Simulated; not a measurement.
```
CELL_PARAMETERS angstrom
      3.05764     0.00000     0.00000
     -1.52882     2.64800     0.00000
      0.00000     0.00000     9.98989
ATOMIC_POSITIONS crystal
  Li 0.00000 0.00000 0.00000
  Li 0.66667 0.33333 0.25000
  Li 0.33333 0.66667 0.50000
  Li 0.66667 0.33333 0.75000
```

Computed with PBE (plane waves to 420 eV, PAW). Spin–orbit coupling is left out. Its k-point mesh 27×27×12, Fermi–Dirac width 0.1 eV.

Which polytype is this, and how does it compare with the cubic close-packed form (3C, fcc; not lithium's usual bcc)?

Li 4H (hchc), stacking ACBC, hexagonality 50 %, space group P6_3/mmc (a stacking that need not occur in nature); 0 meV/atom against 3C, layer spacing over a = 0.8168 (ideal 0.8165).
